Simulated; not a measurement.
Base system: Ge3N4 (space group P6_3/m, No. 176).

```
CELL_PARAMETERS angstrom
      8.12945     0.00000     0.00000
     -4.06473     7.04031     0.00000
      0.00000     0.00000     3.11408
ATOMIC_POSITIONS crystal
  Ge 0.82908 0.23534 0.75000
  Ge 0.17092 0.76466 0.25000
  Ge 0.59375 0.82908 0.25000
  Ge 0.40625 0.17092 0.75000
  Ge 0.76466 0.59375 0.75000
  Ge 0.23534 0.40625 0.25000
  N  0.66667 0.33333 0.75000
  N  0.33333 0.66667 0.25000
  N  0.66953 0.97251 0.75000
  N  0.33047 0.02749 0.25000
  N  0.69703 0.66953 0.25000
  N  0.30297 0.33047 0.75000
  N  0.02749 0.69703 0.75000
  N  0.97251 0.30297 0.25000
```

Cartesian axes are those of the cell as printed.

All numbers come from PBE (PAW, without spin-orbit coupling).

Perturbation: the cell is stretched by 0.66 % along x with no lateral relaxation, atoms relaxed at fixed cell.

**Question.** Predict the stress tensor and what it implies for the stiffness.

**Answer.** Stress of the strained cell less that of the base (GPa, compression positive):
```
  -1.85    0.00    0.00
   0.00   -0.93    0.00
   0.00    0.00   -0.53
```

Then −Δσ_ii/ε with ε = 0.0066 gives relaxed-ion elastic constants: C11 ≈ 280 GPa, C12 ≈ 140 GPa and C13 ≈ 81 GPa.

No phonon test of stability was made.
